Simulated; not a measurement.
```xyz
12
Lattice="3.5951 0.0000 0.0000 -1.7975 3.1134 0.0000 0.0000 0.0000 17.6260" Properties=species:S:1:pos:R:3 pbc="T T T"
Sn     0.0000     0.0000    -0.0004
C      0.0000     0.0000     2.2070
Sn     0.0000     4.1512     2.9375
C      0.0000     4.1512     5.1410
Sn     0.0000     2.0756     5.8741
C      0.0000     2.0756     8.0767
Sn     0.0000     0.0000     8.8126
C      0.0000     0.0000    11.0200
Sn     0.0000     2.0756    11.7506
C      0.0000     2.0756    13.9540
Sn     0.0000     4.1512    14.6871
C      0.0000     4.1512    16.8897
```

Values marked by level come from PBE (plane waves to 420 eV, PAW); HSE06 (plane waves to 420 eV, PAW). Geometries and values that name no level are of the first. Scalar-relativistic, without spin–orbit coupling. Its k-point mesh 9×9×2, Fermi–Dirac width 0.01 eV. HSE06 ran on meshes of its own (6×6×1); its edges and gaps are taken over the mesh and over extra points off it, mostly where PBE has its edges.

### Question
Which polytype is this, and how does it compare with the cubic form?

### Answer
SnC 6H (hcchcc), stacking ACBABC, hexagonality 33 %, space group P6_3mc (a hypothetical crystal: tin and carbon form no known bulk compound); -1.2 meV/atom against 3C, layer spacing over a = 0.8171 (ideal 0.8165), PBE gap 0.68 eV, HSE06 gap 1.47 eV.
